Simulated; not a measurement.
rock salt KBr, (110) cell, on its own PBE lattice.

```
CELL_PARAMETERS angstrom
      4.73940     0.00000     0.00000
      0.00000     6.70252     0.00000
      0.00000     0.00000     4.73940
ATOMIC_POSITIONS crystal
  K  0.00000 0.00000 0.00000
  Br 0.00000 0.50000 0.00000
  K  0.50000 0.50000 0.50000
  Br 0.50000 0.00000 0.50000
```

Values marked by level come from PBE (plane waves to 420 eV, PAW); PBE with spin-orbit coupling (plane waves to 420 eV, PAW); HSE06 (plane waves to 420 eV, PAW). Geometries and values that name no level are of the first. Values not marked SOC have no spin–orbit coupling; PBE gaps are too small against experiment. Its k-point mesh 7×5×7, Fermi–Dirac width 0.01 eV. HSE06 ran on meshes of its own (4×3×4); its edges and gaps are taken over the mesh and over extra points off it, mostly where PBE has its edges.

All levels ran on one geometry.

| level | mesh | gap (eV) | valence edge over the mean potential (eV) | conduction edge (eV) |
|---|---|---|---|---|
| PBE | 7×5×7 | 4.31 | -1.01 | 3.31 |
| HSE06 | 4×3×4 | … | … | … |
| PBE+SOC | 7×5×7 | 4.15 | -0.85 | 3.31 |

Complete the blanks.


- HSE06, gap (eV): 5.47
- HSE06, valence edge over the mean potential (eV): -1.87
- HSE06, conduction edge (eV): 3.60
